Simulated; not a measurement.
## LiH: response to strain

Start from LiH in the rock salt structure (space group Fm-3m, No. 225; a = 4.007 Å). Axes: x, y, z lie along the cube axes.

Strains are applied to the cell and any free atomic positions relax.

The values are results of PBE, no spin-orbit coupling, earlier PAW set, not measurements.

Candidates:
(a) strain tensor (xx, yy, zz, yz, xz, xy) = (+0.40, +0.56, −0.01, +0.59, +0.70, +1.82) %
(b) strain tensor (xx, yy, zz, yz, xz, xy) = (+2.77, −1.25, −0.80, −1.21, +0.46, −1.02) %
(c) isotropic strain +3.85 %
(d) uniaxial strain ε_yy = −0.84 %
(e) isotropic strain +1.76 %

Before the change:

```
Property    Value
--------  -------
Band gap  2.98 eV
```

Problem. Order them by band gap, lowest first.

Solution. (b) strain tensor (xx, yy, zz, yz, xz, xy) = (+2.77, −1.25, −0.80, −1.21, +0.46, −1.02) % (2.55 eV), (d) uniaxial strain ε_yy = −0.84 % (2.90 eV), (a) strain tensor (xx, yy, zz, yz, xz, xy) = (+0.40, +0.56, −0.01, +0.59, +0.70, +1.82) % (2.94 eV), (e) isotropic strain +1.76 % (3.02 eV), (c) isotropic strain +3.85 % (3.06 eV)

Whether these cells are dynamically stable was not tested.
